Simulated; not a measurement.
# Worked sum: formation energy of K2SiH6 (Fm-3m) from the elements

This concerns the formation energy of K2SiH6 (Fm-3m) from the elements. Reaction: Si (diamond) + 2 K (bcc) + 3 H2 (gas) → K2SiH6 (Fm-3m). The sign is products less reactants. The value is per atom of the solid.

K2SiH6 (Fm-3m), 9 atoms in the cell; this is a structure built by hand that this text hasn't matched to a measured one. Conventional cell: a = 7.8599 Å, b = 7.8599 Å, c = 7.8599 Å, α = 90.00°, β = 90.00°, γ = 90.00°.

The program with PAW potentials; structures come from PBE relaxations, nuclei static, no net charge. The program runs with its default PAW set. Other levels take these structures. The lattices are those relaxed with PBE, so at other levels the solids can be strained, which adds to the spread. A dispersion term (D3(BJ), or D4 for r2SCAN) was computed beside these levels and is taken off wherever the name lacks it.

Total energies of the cells in eV, at zero smearing width. They compare only within one column; the weights balance every element.

```json
[
 {"cell": "K2SiH6 (Fm-3m)", "atoms": "9", "weight": "+2", "PBE": "-3808.18715", "r2SCAN+D4": "-3822.23137"},
 {"cell": "Si (diamond)", "atoms": "2", "weight": "−1", "PBE": "-1271.61962", "r2SCAN+D4": "-1278.36436"},
 {"cell": "K (bcc)", "atoms": "1", "weight": "−4", "PBE": "-1537.78405", "r2SCAN+D4": "-1542.49862"},
 {"cell": "H2 (gas)", "atoms": "2", "weight": "−6", "PBE": "-31.74439", "r2SCAN+D4": "-31.89041"}
]
```

PBE: 2 × (-3808.18715) − (-1271.61962) − 4 × (-1537.78405) − 6 × (-31.74439) = -3.152 eV; dividing by 18 atoms gives -0.18 eV/atom.

r2SCAN+D4: 2 × (-3822.23137) − (-1278.36436) − 4 × (-1542.49862) − 6 × (-31.89041) = -4.761 eV; dividing by 18 atoms gives -0.26 eV/atom.

What follows from the PBE value: A formula unit of K2SiH6 has 9 atoms, so it forms with -0.1751 × 9 = -1.576 eV, or -152.1 kJ/mol at 96.485 kJ/mol per eV.
